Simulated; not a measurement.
## Bader charge of Hf (e)

Cell A: Hf (hcp, P6₃/mmc), 2 atoms in the cell, k-point mesh 24×24×12 on the run's own vectors. Conventional cell: a = b = 3.2044 Å, c = 5.0722 Å, α = β = 90.00°, γ = 120.00°.

Cell B: HfO2 (P2₁/c), 12 atoms in the cell, k-point mesh 8×8×8 on the run's own vectors. Conventional cell: a = 5.162 Å, b = 5.212 Å, c = 5.353 Å, α = γ = 90.00°, β = 99.66°.

Plane-wave PAW calculations with the program, its PAW set soft_1, cutoff 420 eV, 500 eV for r2SCAN. The structures are at rest with PBE; other levels are single points on them. Neutral cells; Fermi-Dirac smearing of at most 0.10 eV in the solids, energies taken to zero width. The lattices are those relaxed with PBE, so at other levels the solids can be strained, which adds to the spread. No structure search was made; lower ones may exist. Spin-orbit coupling is left out. A dispersion term ran beside these levels; it doesn't touch the electrons. Electrons of density maxima off the nuclei are shared among the atoms. Mean over the atoms, with the range where they differ; positive means electrons lost.

```
cell   PBE  r2SCAN
----  ----  ------
A     0.00    0.00
B     2.64       …
```

Task: Fill in the missing entries.

Result: 
- B, r2SCAN: 2.73
